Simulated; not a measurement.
Given:

End structure of a constructed model of the (000-1) surface of wurtzite CdSe, Se-terminated, 2x2 In adatom at H3 (bottom of the slab: 2 H on 4 bottom sites):

```
CELL_PARAMETERS angstrom
      8.76567     0.00000     0.00000
     -4.38283     7.59129     0.00000
      0.00000     0.00000    30.50000
ATOMIC_POSITIONS crystal
  Cd 0.34664 0.15336 0.30813
  Cd 0.83070 0.16973 0.34538
  Cd 0.33027 0.66930 0.34538
  Cd 0.84657 0.65343 0.30844
  Se 0.17520 0.32480 0.35156
  Se 0.66033 0.33910 0.35223
  Se 0.16090 0.83967 0.35223
  Se 0.67493 0.82507 0.35169
  Cd 0.16667 0.33333 0.44010
  Cd 0.66667 0.33333 0.44010
  Cd 0.16667 0.83333 0.44010
  Cd 0.66667 0.83333 0.44010
  Se 0.33333 0.16667 0.46924
  Se 0.83333 0.16667 0.46924
  Se 0.33333 0.66667 0.46924
  Se 0.83333 0.66667 0.46924
  Cd 0.33092 0.16908 0.55718
  Cd 0.83905 0.16972 0.55821
  Cd 0.33028 0.66095 0.55821
  Cd 0.83391 0.66609 0.55617
  Se 0.16720 0.33280 0.59244
  Se 0.66678 0.33358 0.58458
  Se 0.16642 0.83322 0.58458
  Se 0.66723 0.83277 0.58430
  Cd 0.16686 0.33314 0.68349
  Cd 0.67876 0.35710 0.67168
  Cd 0.14290 0.82124 0.67168
  Cd 0.67869 0.82131 0.67147
  Se 0.34181 0.15819 0.70448
  Se 0.81689 0.15815 0.70435
  Se 0.34185 0.68311 0.70435
  Se 0.83331 0.66669 0.70996
  H  0.33273 0.16727 0.25261
  H  0.83245 0.66755 0.25292
  In 0.50025 0.99975 0.75127
```

Model: 35-atom slab, 14.4 Å thick at the start with caps and adatoms, 3x3x1 mesh, Fermi-Dirac 0.025 eV, dipole correction, 8 atoms held, the rest relaxed; symmetry of the start imposed; spin-polarised, ending with about 0.8 μB a cell, a value that depends on the mesh; orders that need a larger cell were not tried, no spin-orbit, no U. The slab shows no gap over 0.04 eV on its mesh. In PBE it is, or lies within 0.01 eV a 1x1 cell of, the lowest of the 2 structures of its composition computed so far; subsurface sites and larger cells were not tried.

### Question
What is the computed work function of the top face (PBE)?

### Answer
5.03 eV
